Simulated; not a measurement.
Base system: SiC in the wurtzite structure (space group P6_3mc, No. 186; a = 3.076 Å, c = 5.048 Å). Axes: x lies along a and z along c of the hexagonal cell.

One thing is altered: uniaxial strain ε_yy = −1.68 %, all other strain components held at zero, atoms relaxed at fixed cell.

Levels (PAW): PBEsol (420 eV, spin-orbit coupling left out); HSE06 (420 eV, no spin-orbit coupling).

The geometry is relaxed with PBEsol.

| Quantity | Result |
|---|---|
| PBEsol band gap | 1.95 eV |

With HSE06 at the same geometry, the band gap increases by 1.04 eV (1.95 eV → 2.99 eV).

Single points use the geometry relaxed with PBEsol. HSE06 gaps are upper bounds (no full band path). Stability against distortions to lower symmetry was not tested.
